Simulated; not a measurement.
Ni vacancy in NiAl (Pm-3m) (start: the Ni site; 54-site cell, 4×4×4 shifted sampling), Ni-rich (Δμ(Ni) = -0.29 eV, bounded by Al3Ni5 (Cmmm); only phases computed here count, gases as isolated molecules at 0 K). The numbers are results of PBE, PAW (plane waves to 420 eV), not measurements. In charge state 0 (not spin-polarised) the formation energy is 0.75 eV. The crystal has 4.13 × 10^22 Ni sites per cm³.

**Question.** Estimate the equilibrium concentration at 1300 K in the dilute limit, leaving out vibrational entropy and degeneracy.

**Answer.** kT = 0.1120 eV; c = N exp(−E_f / kT) = 4.13 × 10^22 × exp(−6.7) ≈ 5 × 10^19 cm^-3. An error of 0.2 eV in E_f moves this by a factor of 6.
